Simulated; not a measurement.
B on a Hf site (middle of the slab) in a 2x1 cell of the 1x1 (100) surface of monoclinic HfO2 (cut with top plane 2 O)

Host crystal: monoclinic HfO2, with a band gap (PBE, scalar-relativistic without spin-orbit coupling).

Computed with PBE (plane waves to 420 eV, PAW).

Set-up: 48 atoms, 9.3 Å thick at the start (thin: gaps and levels are the slab's own); mesh 2x4x1; 0.01 eV smearing; dipole correction on; 4 atoms held (the bottom O plane), the rest relaxed; no symmetry held; spin-polarised, ending with about 1.0 μB a cell; orders that need a larger cell were not tried, no spin-orbit, no U. The slab shows no gap over 0.04 eV on its mesh. Much of the spin sits on O atoms of the held bottom plane, not at B, so the formation energy and the vacuum step depend on that face, which could not relax around the spin.

```json
{
  "formation energy against alpha boron, hcp Hf": "6.32 eV",
  "change_of_the_step_from_the_bottom_to_the_top_vacuum_level_against_the_clean_slab": "-0.76 eV",
  "energy_released_by_relaxation": "7.35 eV",
  "largest_move_of_a_host_atom": "1.27 Å",
  "caution": "a host atom moves by more than 1 Å, so the energy holds a large rearrangement, which may be local to B or a wider reconstruction"
}
```
